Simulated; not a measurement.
Starting geometry of a relaxation of a model of amorphous Ti23O46 on rock-salt TiN (001), as a machine-learned potential (CHGNet) left it. It is a model cell: composition and starting density were chosen by hand.

```yaml
crystal:
  lattice:
    - [9.00904, 0.00000, 0.00000]
    - [0.00000, 9.00904, 0.00000]
    - [0.00000, 0.00000, 19.39393]
  atoms:
    - { symbol: N, position: [0.97285, 0.99402, 0.01441] }
    - { symbol: N, position: [0.97570, 0.32855, 0.01317] }
    - { symbol: N, position: [0.98161, 0.66314, 0.02317] }
    - { symbol: N, position: [0.31202, 0.99650, 0.02102] }
    - { symbol: N, position: [0.31089, 0.33201, 0.01564] }
    - { symbol: N, position: [0.31021, 0.66883, 0.01986] }
    - { symbol: N, position: [0.64556, 0.99953, 0.02237] }
    - { symbol: N, position: [0.64449, 0.33065, 0.02327] }
    - { symbol: N, position: [0.64266, 0.66189, 0.01469] }
    - { symbol: N, position: [0.14466, 0.16495, 0.12270] }
    - { symbol: N, position: [0.14600, 0.49754, 0.12442] }
    - { symbol: N, position: [0.14508, 0.83281, 0.12585] }
    - { symbol: N, position: [0.47803, 0.16542, 0.12618] }
    - { symbol: N, position: [0.47808, 0.49929, 0.12708] }
    - { symbol: N, position: [0.48032, 0.83128, 0.12467] }
    - { symbol: N, position: [0.81403, 0.16455, 0.12719] }
    - { symbol: N, position: [0.81306, 0.49893, 0.12528] }
    - { symbol: N, position: [0.81246, 0.83037, 0.12707] }
    - { symbol: N, position: [0.98077, 0.99982, 0.23612] }
    - { symbol: N, position: [0.98004, 0.33301, 0.23454] }
    - { symbol: N, position: [0.98105, 0.66745, 0.23938] }
    - { symbol: N, position: [0.31280, 0.99916, 0.23526] }
    - { symbol: N, position: [0.31292, 0.33395, 0.23453] }
    - { symbol: N, position: [0.31418, 0.66634, 0.23683] }
    - { symbol: N, position: [0.64784, 0.99945, 0.23698] }
    - { symbol: N, position: [0.64771, 0.33419, 0.23670] }
    - { symbol: N, position: [0.64659, 0.66542, 0.23710] }
    - { symbol: N, position: [0.14732, 0.17066, 0.34237] }
    - { symbol: N, position: [0.14593, 0.50253, 0.34095] }
    - { symbol: N, position: [0.15010, 0.83211, 0.34565] }
    - { symbol: N, position: [0.48051, 0.16809, 0.33875] }
    - { symbol: N, position: [0.47866, 0.49846, 0.34763] }
    - { symbol: N, position: [0.48246, 0.83277, 0.34151] }
    - { symbol: N, position: [0.81212, 0.16919, 0.34631] }
    - { symbol: N, position: [0.81631, 0.50432, 0.34165] }
    - { symbol: N, position: [0.81389, 0.83227, 0.34324] }
    - { symbol: Ti, position: [0.14558, 0.15677, 0.01037] }
    - { symbol: Ti, position: [0.14409, 0.50582, 0.01576] }
    - { symbol: Ti, position: [0.14773, 0.83142, 0.01272] }
    - { symbol: Ti, position: [0.48032, 0.16243, 0.01885] }
    - { symbol: Ti, position: [0.47824, 0.49834, 0.01867] }
    - { symbol: Ti, position: [0.47686, 0.83578, 0.01208] }
    - { symbol: Ti, position: [0.80625, 0.16288, 0.01919] }
    - { symbol: Ti, position: [0.81090, 0.49636, 0.01606] }
    - { symbol: Ti, position: [0.81188, 0.82541, 0.02029] }
    - { symbol: Ti, position: [0.98003, 0.99801, 0.12519] }
    - { symbol: Ti, position: [0.97972, 0.33083, 0.12405] }
    - { symbol: Ti, position: [0.98068, 0.66528, 0.12810] }
    - { symbol: Ti, position: [0.31117, 0.99734, 0.12625] }
    - { symbol: Ti, position: [0.31029, 0.33132, 0.12467] }
    - { symbol: Ti, position: [0.31193, 0.66752, 0.12628] }
    - { symbol: Ti, position: [0.64599, 0.99762, 0.12809] }
    - { symbol: Ti, position: [0.64674, 0.33249, 0.12784] }
    - { symbol: Ti, position: [0.64502, 0.66485, 0.12596] }
    - { symbol: Ti, position: [0.14564, 0.16649, 0.23413] }
    - { symbol: Ti, position: [0.14667, 0.50041, 0.23416] }
    - { symbol: Ti, position: [0.14604, 0.83281, 0.23673] }
    - { symbol: Ti, position: [0.48026, 0.16692, 0.23381] }
    - { symbol: Ti, position: [0.48050, 0.50043, 0.23572] }
    - { symbol: Ti, position: [0.48100, 0.83156, 0.23478] }
    - { symbol: Ti, position: [0.81478, 0.16588, 0.23653] }
    - { symbol: Ti, position: [0.81438, 0.50123, 0.23500] }
    - { symbol: Ti, position: [0.81444, 0.83179, 0.23620] }
    - { symbol: Ti, position: [0.97842, 0.99881, 0.34631] }
    - { symbol: Ti, position: [0.98281, 0.34364, 0.34349] }
    - { symbol: Ti, position: [0.97780, 0.66777, 0.35055] }
    - { symbol: Ti, position: [0.32224, 0.00492, 0.34264] }
    - { symbol: Ti, position: [0.31105, 0.33199, 0.34295] }
    - { symbol: Ti, position: [0.31607, 0.66370, 0.34440] }
    - { symbol: Ti, position: [0.64317, 0.99560, 0.34499] }
    - { symbol: Ti, position: [0.64575, 0.33461, 0.34416] }
    - { symbol: Ti, position: [0.65223, 0.66896, 0.34815] }
    - { symbol: Ti, position: [0.95910, 0.13579, 0.61179] }
    - { symbol: Ti, position: [0.62278, 0.99911, 0.53902] }
    - { symbol: Ti, position: [0.84201, 0.91203, 0.72807] }
    - { symbol: Ti, position: [0.46560, 0.31793, 0.61314] }
    - { symbol: Ti, position: [0.32970, 0.70211, 0.57796] }
    - { symbol: Ti, position: [0.64046, 0.64777, 0.90294] }
    - { symbol: Ti, position: [0.98035, 0.76540, 0.56120] }
    - { symbol: Ti, position: [0.96343, 0.34191, 0.90642] }
    - { symbol: Ti, position: [0.32369, 0.34571, 0.90814] }
    - { symbol: Ti, position: [0.49589, 0.80494, 0.75120] }
    - { symbol: Ti, position: [0.92622, 0.95345, 0.89354] }
    - { symbol: Ti, position: [0.43836, 0.21051, 0.75670] }
    - { symbol: Ti, position: [0.46452, 0.47997, 0.45080] }
    - { symbol: Ti, position: [0.77606, 0.28490, 0.75265] }
    - { symbol: Ti, position: [0.21168, 0.97203, 0.83055] }
    - { symbol: Ti, position: [0.16536, 0.70769, 0.71701] }
    - { symbol: Ti, position: [0.65697, 0.66753, 0.54440] }
    - { symbol: Ti, position: [0.93697, 0.52878, 0.66962] }
    - { symbol: Ti, position: [0.15380, 0.17870, 0.46271] }
    - { symbol: Ti, position: [0.80222, 0.19734, 0.45125] }
    - { symbol: Ti, position: [0.18280, 0.82471, 0.45018] }
    - { symbol: Ti, position: [0.14210, 0.31156, 0.74391] }
    - { symbol: Ti, position: [0.60915, 0.04394, 0.87421] }
    - { symbol: O, position: [0.75360, 0.95376, 0.81584] }
    - { symbol: O, position: [0.27591, 0.79313, 0.79048] }
    - { symbol: O, position: [0.77723, 0.84123, 0.54746] }
    - { symbol: O, position: [0.84218, 0.58690, 0.58715] }
    - { symbol: O, position: [0.22674, 0.11895, 0.75672] }
    - { symbol: O, position: [0.48675, 0.14597, 0.56613] }
    - { symbol: O, position: [0.31317, 0.31220, 0.67237] }
    - { symbol: O, position: [0.81632, 0.13786, 0.91437] }
    - { symbol: O, position: [0.77895, 0.47630, 0.72106] }
    - { symbol: O, position: [0.47990, 0.51592, 0.56637] }
    - { symbol: O, position: [0.99600, 0.02313, 0.44523] }
    - { symbol: O, position: [0.82243, 0.78767, 0.91707] }
    - { symbol: O, position: [0.58184, 0.67720, 0.80750] }
    - { symbol: O, position: [0.84061, 0.11772, 0.70252] }
    - { symbol: O, position: [0.97802, 0.93455, 0.63245] }
    - { symbol: O, position: [0.47584, 0.50075, 0.91633] }
    - { symbol: O, position: [0.46393, 0.00435, 0.79433] }
    - { symbol: O, position: [0.36926, 0.72515, 0.67438] }
    - { symbol: O, position: [0.58547, 0.27217, 0.68651] }
    - { symbol: O, position: [0.30902, 0.33240, 0.45071] }
    - { symbol: O, position: [0.64401, 0.33362, 0.44991] }
    - { symbol: O, position: [0.65671, 0.85665, 0.69552] }
    - { symbol: O, position: [0.33131, 0.35015, 0.80709] }
    - { symbol: O, position: [0.19213, 0.84715, 0.54966] }
    - { symbol: O, position: [0.12207, 0.63140, 0.61752] }
    - { symbol: O, position: [0.13754, 0.46763, 0.91308] }
    - { symbol: O, position: [0.46195, 0.17404, 0.91704] }
    - { symbol: O, position: [0.12935, 0.52152, 0.74374] }
    - { symbol: O, position: [0.64964, 0.02005, 0.44778] }
    - { symbol: O, position: [0.79641, 0.14632, 0.55433] }
    - { symbol: O, position: [0.13321, 0.87761, 0.91293] }
    - { symbol: O, position: [0.97916, 0.31504, 0.44634] }
    - { symbol: O, position: [0.53032, 0.85648, 0.91433] }
    - { symbol: O, position: [0.00814, 0.32481, 0.66285] }
    - { symbol: O, position: [0.14953, 0.17855, 0.90656] }
    - { symbol: O, position: [0.31983, 0.65852, 0.45781] }
    - { symbol: O, position: [0.96163, 0.29874, 0.80376] }
    - { symbol: O, position: [0.63851, 0.63590, 0.45419] }
    - { symbol: O, position: [0.11968, 0.17067, 0.55542] }
    - { symbol: O, position: [0.95012, 0.72639, 0.71913] }
    - { symbol: O, position: [0.29080, 0.01447, 0.44347] }
    - { symbol: O, position: [0.80419, 0.48391, 0.91053] }
    - { symbol: O, position: [0.50213, 0.81978, 0.55633] }
    - { symbol: O, position: [0.00305, 0.71287, 0.46699] }
    - { symbol: O, position: [0.01948, 0.95022, 0.80080] }
    - { symbol: O, position: [0.62572, 0.23605, 0.81213] }
```

Computed with PBE, scalar-relativistic without spin-orbit coupling (plane waves to 420 eV, PAW). Sampling: a 2×2×1 Γ-centred mesh; Fermi-Dirac width 0.1 eV; no spin polarisation. The cell may change along c alone.

Cut-offs for bonds: N-N 1.70 Å, N-Ti 2.46 Å, N-O 1.64 Å, Ti-Ti 3.12 Å, Ti-O 2.50 Å, O-O 1.58 Å. Two cations that share two anions don't count as bonded, nor two that share one unless they lie closer than Ti-Ti 3.04 Å.

Question: What does the relaxation do?

Answer: The energy falls by 4 meV/atom in 13 steps, and the largest force component goes from 0.70 to 0.017 eV/Å. The calculation finished and met its thresholds. The volume changes by -0.1 %, to 1571.9 Å³ (the energy change holds a step of up to some meV/atom where a fresh plane-wave basis is taken at the new cell). Stress components of up to 4.5 GPa stay. Mean coordination at one set of cut-offs (metal atoms count anions alone where O, N, F or Cl are present; crystal and film together): N 5.72 to 5.69, Ti 5.86 to 5.83, O 3.04 to 3.02.

Question: Which 12 atoms move most, and how (Å, apart from the cell's own change and a common shift)?

Answer: 
```tsv
atom	dx	dy	dz
Ti88	0.08	-0.13	-0.12
Ti77	-0.02	-0.03	-0.18
Ti87	0.08	-0.12	-0.05
O102	0.00	-0.15	0.02
O107	-0.03	0.14	-0.01
O113	0.04	-0.11	-0.09
Ti83	0.00	0.06	-0.13
O130	-0.09	0.06	0.07
O97	0.01	-0.07	-0.10
O105	0.05	-0.10	-0.05
Ti85	0.11	-0.05	0.02
O135	0.07	-0.03	-0.09
```
